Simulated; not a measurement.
The starting structures come from a database of crystals and need not be the phases stable at ambient conditions.

 Where the default PAW files enter, the runs use the earlier of the program's two default sets.

By PBEsol, the system below comes out a metal.

```xyz
1
Lattice="2.9056 0.0000 0.0000 -1.4528 2.5163 0.0000 1.4528 0.8388 2.3724" Properties=species:S:1:pos:R:3 pbc="T T T"
Ti     0.0000     0.0000     0.0000
```

Space group of this cell: Fm-3m, fcc (Cu type). The cell is taken as given; by PBEsol its mean pressure is -4.2 GPa.

These are PBEsol (plane waves, PAW) values and carry that method's errors.

The current runs along the normal of the first two printed vectors; no spin-orbit coupling. Scaled by the factor s: all lengths (ions clamped). The meshes follow the cell: 28×28×28 and 42×42 across at s = 0.98, 28×28×28 and 36×36 across at s = 1.00, 28×28×28 and 36×36 across at s = 1.02.

| s | mean pressure (GPa) | ballistic conductance per area (both spins) (× 10¹⁵ S/m²) |
|---|---|---|
| 0.98 | 2.6 | 1.50 |
| 1.00 | -4.2 | 1.42 |
| 1.02 | -9.5 | ? |

**Question.** Take the slope of the ballistic conductance per area (both spins) against ln s from the two given rows, extrapolate to s = 1.02, and say what the run there gives.

**Answer.** Slope = (1.50 − 1.42) / ln 0.98 ≈ -4 × 10¹⁵ S/m², to the one figure that the rounded rows allow. The line gives 1.42 + (-4) × ln 1.02 ≈ 1.34 × 10¹⁵ S/m². The run gives 1.35 × 10¹⁵ S/m², which is on the line within the rounding of the given rows.
